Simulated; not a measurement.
**PbTiO3/LaScO3 cubic perovskite (001) superlattice La4Pb4Sc3Ti5O24 on LaScO3, with like interfaces (PbTiO3 and LaScO3 held in this type, which need not be the stable form; untilted and non-polar, as the cell's symmetry holds it, where a distortion can lie lower)**

A (001) superlattice of 4 unit cells of PbTiO3 and 4 of LaScO3 (both in the cubic perovskite type), in-plane lattice that of LaScO3; the last plane of LaScO3 is replaced by that of PbTiO3, so both interfaces are alike; the cell holds Pb4O24Ti5La4Sc3 (PbTiO3 and LaScO3 held in this type, which need not be the stable form; untilted and non-polar, as the cell's symmetry holds it, where a distortion can lie lower).

These are PBE (plane waves to 420 eV, PAW) values and carry that method's errors. Spin–orbit coupling is left out; the runs are not spin-polarised; with elements this heavy it can move edges by tenths of an eV. Its k-point mesh 9×9×1, Fermi–Dirac width 0.05 eV.

- period = 31.70 Å
- in-plane lattice vector = 4.071 Å
- strain of bulk PbTiO3 held on this lattice, in plane and along the normal = +2.63 %, then -1.99 %
- PBE gap of the superlattice by band count = none: with both interfaces of the kind LaO/TiO2, the cell holds one electron more than its closed-shell ions take (an odd count), so that it has to be metallic in a run without spin polarisation; this says nothing of the gaps of the two bulk compounds
- band offsets = not given, since the middle of a layer isn't like its bulk (the averaged potential bends, or planes rumple or pair)

```xyz
40
Lattice="4.0707 0.0000 0.0000 0.0000 4.0707 0.0000 0.0000 0.0000 31.7018" Properties=species:S:1:pos:R:3 pbc="T T T"
Pb     0.0000     0.0000     2.0859
O      2.0354     2.0354     1.8558
Ti     2.0354     2.0354     3.8666
O      2.0354     0.0000     3.8065
O      0.0000     2.0354     3.8065
Pb     0.0000     0.0000     5.8810
O      2.0354     2.0354     5.7924
Ti     2.0354     2.0354     7.7623
O      2.0354     0.0000     7.7623
O      0.0000     2.0354     7.7623
Pb     0.0000     0.0000     9.6437
O      2.0354     2.0354     9.7322
Ti     2.0354     2.0354    11.6581
O      2.0354     0.0000    11.7181
O      0.0000     2.0354    11.7181
Pb     0.0000     0.0000    13.4387
O      2.0354     2.0354    13.6689
Ti     2.0354     2.0354    15.5905
O      2.0354     0.0000    15.7693
O      0.0000     2.0354    15.7693
La     0.0000     0.0000    17.4934
O      2.0354     2.0354    17.4963
Sc     2.0354     2.0354    19.5588
O      2.0354     0.0000    19.5555
O      0.0000     2.0354    19.5555
La     0.0000     0.0000    21.5726
O      2.0354     2.0354    21.5781
Sc     2.0354     2.0354    23.6132
O      2.0354     0.0000    23.6132
O      0.0000     2.0354    23.6132
La     0.0000     0.0000    25.6538
O      2.0354     2.0354    25.6483
Sc     2.0354     2.0354    27.6676
O      2.0354     0.0000    27.6709
O      0.0000     2.0354    27.6709
La     0.0000     0.0000    29.7330
O      2.0354     2.0354    29.7301
Ti     2.0354     2.0354    -0.0659
O      2.0354     0.0000    -0.2446
O      0.0000     2.0354    -0.2446
```
